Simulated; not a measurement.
**SrO: response to strain**

Start from SrO in the rock salt structure (space group Fm-3m, No. 225; a = 5.195 Å). Axes: x, y, z lie along the cube axes.

Strains are applied to the cell and any free atomic positions relax.

Calculations: PBE, scalar-relativistic without spin-orbit coupling.

Notes on the quantities. energy relative to the base: free energy F.

```json
[
 {"uniaxial strain ε_zz (%)": "-3", "energy relative to the base (meV/atom)": "9.0"},
 {"uniaxial strain ε_zz (%)": "-2", "energy relative to the base (meV/atom)": "3.8"},
 {"uniaxial strain ε_zz (%)": "-1.5", "energy relative to the base (meV/atom)": "?"},
 {"uniaxial strain ε_zz (%)": "-1", "energy relative to the base (meV/atom)": "0.9"},
 {"uniaxial strain ε_zz (%)": "0", "energy relative to the base (meV/atom)": "0.0"}
]
```

Fit ΔE = Aε² + Bε³ (ε in %) to the rows shown and predict the withheld row.

Least squares on the printed values gives A = 0.850 and B = -0.050 meV/atom; this predicts 2.1 meV/atom, and the run gives 2.1 meV/atom, in agreement.

Whether these cells are dynamically stable was not tested.
